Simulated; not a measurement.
# Several settings converged on GeTe (R3m, 2 atoms in the cell)

```
GeTe
1.0
    2.10078     1.21288     3.69006
   -2.10078     1.21288     3.69006
    0.00000    -2.42577     3.69006
Ge Te
1 1
Cartesian
  0.00000   0.00000  10.98418
  0.00000   0.00000   5.85366
```

Base method: PBE, PAW files (plane waves).

Base settings: basis.ecutwfc = 420 eV; kpoints.mp_grid.grid = 7 7 7; hamiltonian.xc = pbe; hamiltonian.pseudopotentials = {kind: paw} (the program's default PAW files); scf.occupations.method = fixed.

Core times come from one kind of shared machine, to one figure; runs under 30 s give none.

**The force threshold of a relaxation**

On GeTe (R3m, 2 atoms in the cell): one atom moved by 0.15 angstrom.

In this ladder: relax = atoms.

The mesh stays at the base's, so the ladder's end is converged at best in this setting alone.

Only quantities that move along the ladder and can be compared are tabulated.

```csv
relax.f_tol,free energy less the last step's (meV/atom),largest force left (eV/Å),relaxation steps
0.2 eV/Å,0.19,0.0519,2
0.05 eV/Å,0.04,0.0243,3
0.02 eV/Å,0.00,0.0002,4
0.005 eV/Å,0.00,0.0008,4
0.001 eV/Å,0.00,0.0000,5
```

Coarsest relax.f_tol that holds the largest force left within 0.01 eV/Å of the last step, with all finer ones: 0.02 eV/Å; the step before is off by 0.024 eV/Å.

Coarsest relax.f_tol that holds the free energy within 0.1 meV/atom of the last step, with all finer ones: 0.05 eV/Å; the step before is off by 0.19 meV/atom.

**The dielectric constant against shifted meshes**

In this ladder: kpoints.mp_grid.shift = 0.5 0.5 0.5; dielectric = true; dielectric.field_mesh = kpoints.

Only quantities that move along the ladder and can be compared are tabulated.

| kpoints.mp_grid.grid | largest Born charge (mean of the diagonal) (e) | mean ε∞ |
|---|---|---|
| 3 3 3 | 3.888 | 24.780 |
| 5 5 5 | 3.888 | 28.448 |
| 7 7 7 | 3.980 | 30.155 |
| 11 11 11 | 4.027 | 32.447 |

Coarsest kpoints.mp_grid.grid that holds the largest Born charge (mean of the diagonal) within 0.02 e: not settled: the last two steps still differ by 0.047 e, over half the tolerance, so the ladder does not show it.

Coarsest kpoints.mp_grid.grid that holds the mean ε∞ within 0.5 : not settled: the last two steps still differ by 2.3 , over half the tolerance, so the ladder does not show it.

The dielectric constant is not shown to be converged to 2 % within this ladder.

**Zone-centre phonons against the mesh**

In this ladder: phonons.method = dfpt; phonons.dielectric = true; phonons.rigid_motions = translations.

Frequencies are those of the unrelaxed cell, without the LO-TO term of polar crystals.

Only quantities that move along the ladder and can be compared are tabulated.

| kpoints.mp_grid.grid | highest zone-centre frequency (cm⁻¹) | core time / last (rough) |
|---|---|---|
| 3 3 3 | 143.4 | 0.2 |
| 5 5 5 | 154.7 | 0.3 |
| 9 9 9 | 155.1 | 0.3 |
| 14 14 14 | 153.7 | 1 |

Coarsest kpoints.mp_grid.grid that holds the highest zone-centre frequency within 5 cm⁻¹ of the last step, with all finer ones: 5 5 5, at about 0.3 of the last step's time; the step before is off by 10 cm⁻¹.

On the base run: the starting cell comes from a database of computed structures (which also holds hypothetical and non-ambient phases and stackings), without a prior relaxation at this level. Its lattice was rescaled by up to half a per cent.

Keys are those of the program.
